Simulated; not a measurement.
# IrGe under a change: strain tensor (xx, yy, zz, yz, xz, xy) = (−0.40, +1.38, +0.91, −0.83, −1.62, +0.65) %

Take IrGe (space group Pnma, No. 62; a = 5.550 Å, b = 3.557 Å, c = 6.250 Å) as the base. Axes: x, y, z lie along a, b, c of the conventional cell.

One thing is altered: strain tensor (xx, yy, zz, yz, xz, xy) = (−0.40, +1.38, +0.91, −0.83, −1.62, +0.65) %; the atoms relax in the strained cell.

Method: PBEsol, PAW, cutoff 420 eV, no spin-orbit coupling. Settings: 9×13×8 k-points, 0.05 eV Fermi–Dirac smearing.

The space group becomes P-1 (No. 2) (base: Pnma (No. 62)) and the shortest interatomic distance decreases by 0.017 Å (2.481 Å → 2.464 Å). The energy grows by 8.8 meV/atom and the pressure (mean of the normal stresses, compression positive) goes from zero to -2.8 GPa. The band gap stays zero and the largest internal atomic displacement comes out as 0.035 Å. The stress (xx, yy, zz, yz, xz, xy; compression positive) amounts to (-1.7, -3.1, -3.7, 1.1, 2.3, -1.2) GPa (rough).

Without a gap, meshes like the base's 9×13×8 leave anisotropic stresses uncertain by several tenths of a GPa, and small strain energies with them. Whether these cells are dynamically stable was not tested. The final runs are not spin-polarised.
